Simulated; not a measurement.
Start of a relaxation of rock-salt TaC (1 1 0) on cuprite (1 1 0) (film strained to the substrate, started from cuts of the bulks and a machine-learned relaxation; slabs O8Cu18 and C12Ta12, which can lie off the formulas), prepared with a machine-learned potential:

```yaml
crystal:
  lattice:
    - [6.07920, 0.00000, 0.01137]
    - [0.00000, 4.29865, 0.00075]
    - [1.06089, -2.14504, 24.37979]
  atoms:
    - { symbol: O, position: [0.38487, 0.03538, 0.10709] }
    - { symbol: O, position: [0.88496, 0.53493, 0.10132] }
    - { symbol: Cu, position: [0.12410, 0.80702, 0.10430] }
    - { symbol: Cu, position: [0.63626, 0.78817, 0.10908] }
    - { symbol: Cu, position: [0.96555, 0.25094, 0.03878] }
    - { symbol: Cu, position: [0.45075, 0.15702, 0.03628] }
    - { symbol: O, position: [0.85640, 0.11550, 0.22738] }
    - { symbol: O, position: [0.35607, 0.61886, 0.22748] }
    - { symbol: Cu, position: [0.60319, 0.87310, 0.22666] }
    - { symbol: Cu, position: [0.10767, 0.87066, 0.22807] }
    - { symbol: Cu, position: [0.37596, 0.32074, 0.16801] }
    - { symbol: Cu, position: [0.87418, 0.31122, 0.16262] }
    - { symbol: O, position: [0.33305, 0.17615, 0.35098] }
    - { symbol: O, position: [0.83280, 0.67978, 0.35107] }
    - { symbol: Cu, position: [0.08052, 0.93269, 0.35131] }
    - { symbol: Cu, position: [0.58508, 0.93180, 0.35061] }
    - { symbol: Cu, position: [0.84400, 0.39468, 0.28967] }
    - { symbol: Cu, position: [0.34382, 0.39444, 0.28885] }
    - { symbol: O, position: [0.81774, 0.21604, 0.47139] }
    - { symbol: O, position: [0.31576, 0.72016, 0.47715] }
    - { symbol: Cu, position: [0.55975, 0.98077, 0.47180] }
    - { symbol: Cu, position: [0.07244, 0.97255, 0.46923] }
    - { symbol: Cu, position: [0.32596, 0.43631, 0.41571] }
    - { symbol: Cu, position: [0.82818, 0.44380, 0.41092] }
    - { symbol: Cu, position: [0.82441, 0.40970, 0.54307] }
    - { symbol: Cu, position: [0.34011, 0.50295, 0.54167] }
    - { symbol: C, position: [0.34298, 0.49387, 0.61850] }
    - { symbol: C, position: [0.84324, 0.49144, 0.61913] }
    - { symbol: C, position: [0.58025, 0.02661, 0.68716] }
    - { symbol: C, position: [0.08039, 0.02682, 0.68721] }
    - { symbol: C, position: [0.81755, 0.56171, 0.75704] }
    - { symbol: C, position: [0.31772, 0.56153, 0.75713] }
    - { symbol: C, position: [0.05594, 0.09487, 0.82430] }
    - { symbol: C, position: [0.55577, 0.09526, 0.82454] }
    - { symbol: C, position: [0.29266, 0.62917, 0.89451] }
    - { symbol: C, position: [0.79366, 0.62975, 0.89449] }
    - { symbol: C, position: [0.53207, 0.16111, 0.96205] }
    - { symbol: C, position: [0.03115, 0.16498, 0.96303] }
    - { symbol: Ta, position: [0.07932, 0.52620, 0.68571] }
    - { symbol: Ta, position: [0.57913, 0.52572, 0.68577] }
    - { symbol: Ta, position: [0.34155, 0.99897, 0.62476] }
    - { symbol: Ta, position: [0.84155, 0.99202, 0.62477] }
    - { symbol: Ta, position: [0.55509, 0.59519, 0.82447] }
    - { symbol: Ta, position: [0.05512, 0.59505, 0.82452] }
    - { symbol: Ta, position: [0.81762, 0.06180, 0.75723] }
    - { symbol: Ta, position: [0.31779, 0.06164, 0.75725] }
    - { symbol: Ta, position: [0.03168, 0.66415, 0.95738] }
    - { symbol: Ta, position: [0.53155, 0.65642, 0.95691] }
    - { symbol: Ta, position: [0.28919, 0.12998, 0.89583] }
    - { symbol: Ta, position: [0.79016, 0.13043, 0.89588] }
```

These are PBE (plane waves to 420 eV, PAW) values and carry that method's errors. No spin–orbit coupling; the runs are not spin-polarised. Its k-point mesh 4×6×1, Fermi–Dirac width 0.05 eV.

Held fixed: cell quantities a, b, gamma; free forces relaxed under 0.04 eV/Å.

Problem. What does it relax into, and how much energy is released?

Solution. The energy falls by 1.659 eV, and the end has space group P1.

```yaml
crystal:
  lattice:
    - [6.07809, 0.00001, -0.11688]
    - [-0.00001, 4.29865, 0.00011]
    - [0.54806, -2.14853, 23.48583]
  atoms:
    - { symbol: O, position: [0.33077, 0.01199, 0.09142] }
    - { symbol: O, position: [0.83075, 0.49949, 0.09151] }
    - { symbol: Cu, position: [0.08070, 0.75448, 0.08859] }
    - { symbol: Cu, position: [0.58080, 0.75429, 0.08856] }
    - { symbol: Cu, position: [0.83141, 0.16143, 0.02357] }
    - { symbol: Cu, position: [0.33271, 0.28263, 0.02355] }
    - { symbol: O, position: [0.83008, 0.07099, 0.22080] }
    - { symbol: O, position: [0.33034, 0.56932, 0.22074] }
    - { symbol: Cu, position: [0.58016, 0.82040, 0.22107] }
    - { symbol: Cu, position: [0.08016, 0.82039, 0.22139] }
    - { symbol: Cu, position: [0.33056, 0.27773, 0.15727] }
    - { symbol: Cu, position: [0.83038, 0.29915, 0.15732] }
    - { symbol: O, position: [0.33086, 0.13688, 0.35066] }
    - { symbol: O, position: [0.83136, 0.63231, 0.35085] }
    - { symbol: Cu, position: [0.08110, 0.88356, 0.34857] }
    - { symbol: Cu, position: [0.58112, 0.88462, 0.35073] }
    - { symbol: Cu, position: [0.83075, 0.35087, 0.28603] }
    - { symbol: Cu, position: [0.33047, 0.35404, 0.28591] }
    - { symbol: O, position: [0.84895, 0.17009, 0.47560] }
    - { symbol: O, position: [0.32381, 0.72370, 0.47548] }
    - { symbol: Cu, position: [0.58620, 0.95118, 0.48359] }
    - { symbol: Cu, position: [0.08770, 0.97281, 0.52478] }
    - { symbol: Cu, position: [0.32795, 0.44532, 0.41176] }
    - { symbol: Cu, position: [0.83882, 0.38538, 0.41200] }
    - { symbol: Cu, position: [0.83498, 0.46815, 0.54082] }
    - { symbol: Cu, position: [0.33956, 0.49176, 0.54080] }
    - { symbol: C, position: [0.33845, 0.52041, 0.62115] }
    - { symbol: C, position: [0.83830, 0.52174, 0.62116] }
    - { symbol: C, position: [0.58711, 0.05494, 0.68917] }
    - { symbol: C, position: [0.08727, 0.05481, 0.68877] }
    - { symbol: C, position: [0.83523, 0.59107, 0.76026] }
    - { symbol: C, position: [0.33700, 0.58995, 0.76026] }
    - { symbol: C, position: [0.08512, 0.12428, 0.82788] }
    - { symbol: C, position: [0.58503, 0.12425, 0.82780] }
    - { symbol: C, position: [0.33432, 0.65851, 0.89853] }
    - { symbol: C, position: [0.83366, 0.66070, 0.89851] }
    - { symbol: C, position: [0.58292, 0.19486, 0.96920] }
    - { symbol: C, position: [0.08293, 0.19512, 0.96966] }
    - { symbol: Ta, position: [0.08708, 0.55520, 0.68954] }
    - { symbol: Ta, position: [0.58707, 0.55488, 0.68907] }
    - { symbol: Ta, position: [0.33466, 0.02232, 0.62535] }
    - { symbol: Ta, position: [0.84169, 0.02386, 0.62544] }
    - { symbol: Ta, position: [0.58508, 0.62507, 0.82942] }
    - { symbol: Ta, position: [0.08508, 0.62516, 0.82961] }
    - { symbol: Ta, position: [0.83688, 0.08929, 0.75779] }
    - { symbol: Ta, position: [0.33542, 0.08925, 0.75780] }
    - { symbol: Ta, position: [0.08296, 0.69098, 0.96134] }
    - { symbol: Ta, position: [0.58306, 0.69093, 0.96138] }
    - { symbol: Ta, position: [0.33372, 0.15704, 0.89881] }
    - { symbol: Ta, position: [0.83423, 0.16246, 0.89879] }
```
